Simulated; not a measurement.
MoS2 with two functionals, uniaxial strain ε_yy = +1.26 %

Base system: MoS2 in the 3R-MoS2 type structure (space group R3m, No. 160; layered, stacked along the Cartesian z axis).

```
MoS2
1.0
    1.57661     0.91026     5.99789
   -1.57661     0.91026     5.99789
    0.00000    -1.82051     5.99789
Mo S
1 2
Direct
  0.00002   0.00002   0.00002
  0.75353   0.75353   0.75353
  0.57975   0.57975   0.57975
```

Cartesian axes are those of the cell as printed.

(Cell as relaxed with PBE-D3(BJ).)

Levels (PAW, earlier PAW set): PBE-D3(BJ) (420 eV, no spin-orbit coupling); r2SCAN+rVV10 (500 eV, without spin-orbit coupling).

Each level relaxes its own structure.

```
base                 PBE-D3(BJ)  r2SCAN+rVV10
-------------------  ----------  ------------
volume per atom        17.22 Å³      18.03 Å³
lattice parameter a     3.153 Å       3.175 Å
band gap                0.77 eV       1.02 eV
```

One thing is altered: the cell is stretched by 1.26 % along y with no lateral relaxation; the atoms relax in the strained cell.

| quantity | PBE-D3(BJ) | r2SCAN+rVV10 |
|---|---|---|
| band gap | 0.77 eV | 0.90 eV |
| shift of the gap caused by the change | 0.00 eV | -0.12 eV |
| hole mass | 0.59 mₑ along x, 0.53 mₑ along y, 1.1 mₑ along z (at T) | 0.69 mₑ along x, 0.62 mₑ along y, 0.88 mₑ along z (at T) |
| shortest interatomic distance | 2.401 Å | 2.405 Å |

PBE-D3(BJ)'s band gap lies 0.137 eV below r2SCAN+rVV10's; PBE-D3(BJ)'s shift of the gap caused by the change lies 0.12 eV above r2SCAN+rVV10's; PBE-D3(BJ)'s shortest interatomic distance lies 0.004 Å below r2SCAN+rVV10's (0.2 %). Neither level is exact; r2SCAN+rVV10 is the comparison here, not a measurement.

Masses are band curvatures over ±0.01 Å⁻¹ around the edge. Whether these cells are dynamically stable was not tested.
